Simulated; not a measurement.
Base system: TiO$_{2}$ (space group P2_1/c, No. 14; a = 4.7803 Å, b = 4.8614 Å, c = 5.0022 Å, α = γ = 90.00°, β = 100.06°).

Structures relaxed with PBEsol (PAW; 420 eV plane waves; spin-orbit coupling left out).

Base:

Simulated powder pattern, Cu Kα1, λ = 1.54056 Å (kinematic, ideal powder, no thermal factors, no anomalous dispersion; the 14 strongest lines at most, above 2 %, up to 2θ = 90°):

```tsv
2θ (°)	I/Imax (%)	hkl
25.73	16	(011)
26.33	19	(110)
30.10	100	(1 1 -1)
33.96	52	(111)
36.45	17	(002)
43.75	13	(2 1 -1)
48.33	20	(112)
52.88	18	(022)
54.15	16	(1 2 -2)
54.20	23	(220)
55.13	11	(2 2 -1)
58.76	12	(202)
59.37	16	(013)
60.36	12	(130)
```

After one change:

Simulated powder pattern, Cu Kα1, λ = 1.54056 Å (kinematic, ideal powder, no thermal factors, no anomalous dispersion; the 14 strongest lines at most, above 2 %, up to 2θ = 90°):

```csv
2θ (°),I/Imax (%)
25.92,17
26.51,18
30.38,100
34.20,52
36.87,18
44.21,15
44.69,12
48.76,19
53.29,19
54.59,22
54.64,16
55.60,11
59.30,12
60.64,13
```

Problem. Which change produced these results?
A) pressure 7.5 GPa
B) pressure 10 GPa
C) pressure 5 GPa
D) pressure 3 GPa

Solution. C, pressure 5 GPa. Its volume per atom is 9.31 Å³ against 9.54 Å³, and its space group is P2_1/c (No. 14).

Load acts through the strain it causes; cell and atoms are relaxed under it. Whether these cells are dynamically stable was not tested. Competing high-pressure phases were not computed. The final runs are not spin-polarised. This is not the structure that TiO2 has at room temperature and ambient pressure.
